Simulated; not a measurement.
# Pressure series in Ni3Sn

The parent structure is Ni3Sn (space group P6_3/mmc, No. 194; a = 5.231 Å, c = 4.193 Å; non-magnetic).

Cell and atoms are relaxed at each pressure.

Calculations: PBEsol (PAW, no SOC).

```json
[
 {"pressure (GPa)": "-2", "volume per atom (Å³/atom)": "12.556"},
 {"pressure (GPa)": "-1", "volume per atom (Å³/atom)": "12.487"},
 {"pressure (GPa)": "0", "volume per atom (Å³/atom)": "12.421"},
 {"pressure (GPa)": "0.7", "volume per atom (Å³/atom)": "12.375"},
 {"pressure (GPa)": "1.5", "volume per atom (Å³/atom)": "12.325"},
 {"pressure (GPa)": "3", "volume per atom (Å³/atom)": "?"},
 {"pressure (GPa)": "5", "volume per atom (Å³/atom)": "12.116"},
 {"pressure (GPa)": "7.5", "volume per atom (Å³/atom)": "11.979"},
 {"pressure (GPa)": "10", "volume per atom (Å³/atom)": "11.850"}
]
```

Problem. Fit the third-order Birch–Murnaghan form P(V) = (3B₀/2)[(V₀/V)^(7/3) − (V₀/V)^(5/3)]·[1 + (3/4)(B₀′ − 4)((V₀/V)^(2/3) − 1)] (squares taken in P) to the rows shown and predict the withheld row.

Solution. Least squares on the printed values gives V₀ = 12.421 Å³/atom, B₀ = 190 GPa, B₀′ = 4.9; this predicts 12.233 Å³/atom, and the run gives 12.233 Å³/atom, in agreement.

Load acts through the strain it causes; cell and atoms are relaxed under it. No phonon test of stability was made. Competing high-pressure phases were not computed. Seeded moments were not kept for the base. All final runs are without spin polarisation.
